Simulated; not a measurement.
The parent structure is FeS2 (space group Pnnm, No. 58; non-magnetic).

```
FeS2
1.0
    4.36748     0.00000     0.00000
    0.00000     5.33315     0.00000
    0.00000     0.00000     3.34441
Fe S
2 4
Direct
  0.50000   0.50000   0.50000
  0.00000   0.00000   0.00000
  0.70718   0.87443   0.50000
  0.20718   0.62557   0.00000
  0.79282   0.37443   0.00000
  0.29282   0.12557   0.50000
```

All numbers come from PBEsol, PAW, 420 eV (no spin-orbit coupling).

One change was made to it. Results:

```tsv
quantity	base	after
shortest interatomic distance	2.192 Å	2.603 Å
band gap	0.92 eV	zero
```

### Question
Which change produced these results?
A. Fe → Ge
B. S → Os
C. Fe → Ir

### Answer
B, S → Os. For comparison, the shortest interatomic distance in the other runs: Fe → Ge gives 2.356 Å; Fe → Ir gives 2.338 Å.

The magnetic state is the one reached from the starting moments; the real material's order can differ, and small cells can't hold many antiferromagnetic ones. Whether these cells are dynamically stable was not tested. As relaxed here, FeOs2, GeS2 and IrS2 are hypothetical phases, not in the database extracts checked. The base lost its starting moments and is non-magnetic, while FeOs2 ended ferromagnetic with about 1.6 μB on Fe. Spin-polarised in the final run: FeOs2; the other runs are not. FeOs2 (to Immm) and GeS2 changed shape or symmetry markedly on relaxing and may have left the parent's structure type. IrS2 has a high density of states at the Fermi level and may be magnetic at this level. Gaps under 0.05 eV, about the width of the smearing, are given as zero. A zero or small gap of GeS2 can be the functional's error rather than a property of the material.
